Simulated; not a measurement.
## NaF: response to strain

The reference is NaF in the rock salt structure (space group Fm-3m, No. 225; a = 4.701 Å). Axes: x, y, z lie along the cube axes.

Strains are applied to the cell and any free atomic positions relax.

Calculations: PBE, PAW, 420 eV (spin-orbit coupling left out).

Candidates:
(a) uniaxial strain ε_zz = +1.00 %
(b) uniaxial strain ε_zz = +3.00 %
(c) uniaxial strain ε_zz = −1.00 %
(d) uniaxial strain ε_zz = +2.50 %
(e) uniaxial strain ε_zz = −2.00 %

For the base:

| Item | Result |
|---|---|
| Band gap | 6.09 eV |

Task: Order them by band gap, highest first.

Result: (e) uniaxial strain ε_zz = −2.00 % (6.19 eV), (c) uniaxial strain ε_zz = −1.00 % (6.14 eV), (a) uniaxial strain ε_zz = +1.00 % (6.04 eV), (d) uniaxial strain ε_zz = +2.50 % (5.96 eV), (b) uniaxial strain ε_zz = +3.00 % (5.93 eV)

Whether these cells are dynamically stable was not tested.
